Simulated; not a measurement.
# CdS: response to strain

The parent structure is CdS in the zinc blende structure (space group F-43m, No. 216).

```xyz
2
Lattice="0.0000 2.9388 2.9388 2.9388 0.0000 2.9388 2.9388 2.9388 0.0000" Properties=species:S:1:pos:R:3 pbc="T T T"
Cd     0.0000     0.0000     0.0000
S      1.4694     1.4694     1.4694
```

Cartesian axes are those of the cell as printed.

Strains are applied to the cell and any free atomic positions relax; under biaxial strain the out-of-plane vector relaxes too.

Method: r2SCAN/PAW, no spin-orbit coupling.

```tsv
change	hole mass	shortest interatomic distance	band gap	out-of-plane strain
base	–	4.810 bohr	1.54 eV	–
biaxial strain +0.50 %, plane normal [001], relaxed out of plane	0.16 mₑ out of plane, 0.78 mₑ in plane (at Γ)	4.814 bohr	1.51 eV	-0.74 %
biaxial strain +1.00 %, plane normal [001], relaxed out of plane	0.16 mₑ out of plane, 0.78 mₑ in plane (at Γ)	4.818 bohr	1.48 eV	-1.50 %
biaxial strain +1.50 %, plane normal [001], relaxed out of plane	0.16 mₑ out of plane, 0.78 mₑ in plane (at Γ)	4.822 bohr	1.46 eV	-2.28 %
biaxial strain +2.00 %, plane normal [001], relaxed out of plane	0.16 mₑ out of plane, 0.78 mₑ in plane (at Γ)	___	___	___
biaxial strain +2.50 %, plane normal [001], relaxed out of plane	0.16 mₑ out of plane, 0.78 mₑ in plane (at Γ)	4.830 bohr	1.40 eV	-3.86 %
biaxial strain +3.00 %, plane normal [001], relaxed out of plane	0.16 mₑ out of plane, 0.79 mₑ in plane (at Γ)	4.834 bohr	1.38 eV	-4.67 %
```

Problem. Complete the table.

Solution. 
- biaxial strain +2.00 %, plane normal [001], relaxed out of plane, shortest interatomic distance: 4.826 bohr
- biaxial strain +2.00 %, plane normal [001], relaxed out of plane, band gap: 1.43 eV
- biaxial strain +2.00 %, plane normal [001], relaxed out of plane, out-of-plane strain: -3.06 %

Effective masses come from finite differences of ±0.01 Å⁻¹. No phonon test of stability was made.
